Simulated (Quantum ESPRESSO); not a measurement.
# σyy against uniaxial strain in zinc-blende SiC (space group 216): C12 (Quantum ESPRESSO, PBE)

```
CELL_PARAMETERS angstrom
      0.00000     2.18938     2.18938
      2.15654     0.00000     2.18938
      2.15654     2.18938     0.00000
ATOMIC_POSITIONS crystal
  Si 0.00000 0.00000 0.00000
  C  0.75000 0.75000 0.75000
```

Level of theory: PBE, GBRV 1.5 ultrasoft (PBE) pseudopotentials (plane waves; Quantum ESPRESSO). Settings: ecutwfc = 52 Ry; ecutrho = 260 Ry; occupations = smearing; smearing = fd; degauss = 0.000734986 Ry; potentials = {Si: si_pbe_v1.uspp.F.UPF, C: c_pbe_v1.2.uspp.F.UPF}; K_POINTS = automatic 14 14 14 0 0 0; conv_thr = 1e-10 Ry. The cell above is the first row's. The rows stretch one cube axis (x) by the strain ε and hold the other two. Stress is positive in tension. In all rows fractional positions and the k mesh are held.

```csv
ε (%),σyy (GPa)
-1.5,-2.02
-1.0,-1.31
-0.5,-0.64
0.0,0.01
0.5,0.63
1.0,1.23
1.5,1.79
2.0,?
```

The 7 complete rows are fitted with a parabola, σyy against ε. Least squares gives σyy = 0.011 + 1.2700·ε - 0.0552·ε². Residuals (row less fit): -0.002, 0.004, -0.002, -0.001, -0.002, 0.004, -0.002; standard error 0.004 (degrees of freedom: 4). The slope at ε = 0, 1.2700 GPa per cent, gives C12 ≈ 100 × 1.2700 = 127 GPa, for the static lattice.

Question: What does the fit predict for σyy at ε = 2.0, and how far is the calculated value from it?

Answer: σyy = 0.011 + 1.2700 × 2.0 - 0.0552 × 2.0² = 2.330 GPa. The calculation gives 2.33 GPa, which the fit meets to the printed digits. The row lies outside the fitted rows, so this is an extrapolation. From the scatter of the fitted rows alone, a prediction at this place has a standard error of 0.007 GPa, so the miss is 0.0 times that.

Carrying the step between the two nearest rows on in a straight line would have given 2.35, off by 0.02; series whose last step already gives the withheld value aren't shown. The reference cell has the volume at which an earlier scan in this program and functional put its minimum by a fit. This is the 3C polytype. The runs keep the symmetry of the cell, so they don't test it for distortions. The unstrained cell stands at a pressure of -0.01 GPa, and the constants belong to that pressure. By symmetry this strain leaves no force on the atoms; the largest in the rows is 0.000 eV/Å. Cutoffs and mesh are single choices, not tested for convergence of this quantity. Series with a scatter that would blur these digits, or in which a gap closes, are not shown. Strain series were run only where this level's volume lies within 10 % of a first guess from the measured size.
